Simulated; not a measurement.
CsCl-type TlI (high-temperature phase)

Method: r²SCAN+rVV10 (PAW).

Run with plane-wave cutoff 560 eV, 8×8×8 k mesh, Fermi–Dirac smearing 0.01 eV, scalar-relativistic PAW data made under PBE.

Cell: relaxed at this level.

```json
{
 "volume_per_atom": "36.67 Å³/atom",
 "bulk_modulus": "23.3 GPa",
 "band_gap": "1.92 eV",
 "smallest_direct_gap_on_the_k_points_sampled": "2.35 eV",
 "direct gap at Γ": "7.25 eV",
 "lattice_parameter_a": "4.186 Å",
 "pressure derivative B′ of the bulk modulus": "5.0"
}
```

Spin–orbit coupling is not included; with these elements it can move the gap by several tenths of an eV or more.

Cost on a shared machine: about 60 core-seconds (a rough figure).
